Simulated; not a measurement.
AlN (zinc blende; a metastable form), cell Al32N32, begun in the crystal structure [in the run: it stayed crystalline; mean temperature 2794 K (target 2580 K); under uneven stress (diagonal components 1.1 GPa apart)]; MD at a mean temperature of 2794 K and a mean pressure of 1.9 GPa, 2.2 ps sampled (in preparation the cell's shape was held), k-points: Γ only, no spin polarisation or spin-orbit coupling.

Prepared at the same level. The cell wasn't fully relaxed to the target pressure: the run's mean is 1.9 GPa. On the run's last frame a denser k-mesh moved the forces by 0.032 eV/Å rms, the static pressure by 0.22 GPa and the free energy by -15 meV/atom, which is about how far such values are converged. Warnings of the run: stress scf threshold loose, symmetry auto disabled.

Task: What Al-N-Al angle; N-Al-N angle does PBE give?

Result: 
The Al-N-Al angle comes out as mean 109°, spread 9°, most frequent near 110° and the N-Al-N angle comes out as mean 109°, spread 9°, most frequent near 110°.
